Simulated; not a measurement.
**Lattice thermal conductivity of BaMg2Sb2 (P-3m1)**

Method: the phonon Boltzmann equation with three-phonon and isotope scattering; PBEsol functional, plane-wave PAW; third-order constants from a 20-atom supercell out to 3.8 Å, harmonic mesh 4×4×2, k mesh 8×8×4, scattering mesh 13×13×7. The cell is a database entry relaxed within its symmetry; it need not be the phase found at ambient conditions. Spin-orbit coupling is not included. Unless called populations, κ holds the coherence term between modes besides the Boltzmann populations.

```json
[
 {"T (K)": "100", "κ_a (W/m/K)": "30", "κ_c (W/m/K)": "28", "κ_a, relaxation time": "29", "κ_c, relaxation time": "29", "coherences (mean)": "0.023"},
 {"T (K)": "150", "κ_a (W/m/K)": "19", "κ_c (W/m/K)": "18", "κ_a, relaxation time": "18", "κ_c, relaxation time": "18", "coherences (mean)": "0.031"},
 {"T (K)": "200", "κ_a (W/m/K)": "14", "κ_c (W/m/K)": "13", "κ_a, relaxation time": "14", "κ_c, relaxation time": "13", "coherences (mean)": "0.036"},
 {"T (K)": "250", "κ_a (W/m/K)": "11", "κ_c (W/m/K)": "10", "κ_a, relaxation time": "11", "κ_c, relaxation time": "11", "coherences (mean)": "0.041"},
 {"T (K)": "300", "κ_a (W/m/K)": "9.1", "κ_c (W/m/K)": "8.6", "κ_a, relaxation time": "9.0", "κ_c, relaxation time": "8.8", "coherences (mean)": "0.044"},
 {"T (K)": "400", "κ_a (W/m/K)": "6.8", "κ_c (W/m/K)": "6.4", "κ_a, relaxation time": "6.7", "κ_c, relaxation time": "6.6", "coherences (mean)": "0.051"},
 {"T (K)": "500", "κ_a (W/m/K)": "5.5", "κ_c (W/m/K)": "5.2", "κ_a, relaxation time": "5.4", "κ_c, relaxation time": "5.3", "coherences (mean)": "0.058"},
 {"T (K)": "600", "κ_a (W/m/K)": "4.6", "κ_c (W/m/K)": "4.3", "κ_a, relaxation time": "4.5", "κ_c, relaxation time": "4.4", "coherences (mean)": "0.063"}
]
```

highest phonon frequency: 7.8 THz
exponent n of κ ∝ T⁻ⁿ above 300 K: 0.99

Four-phonon, boundary and defect scattering are left out; adding them would lower the computed value.

The crystal is held in this phase throughout; melting and phase transitions are not modelled.

The PAW data sets were generated under PBE and serve the other functionals too.
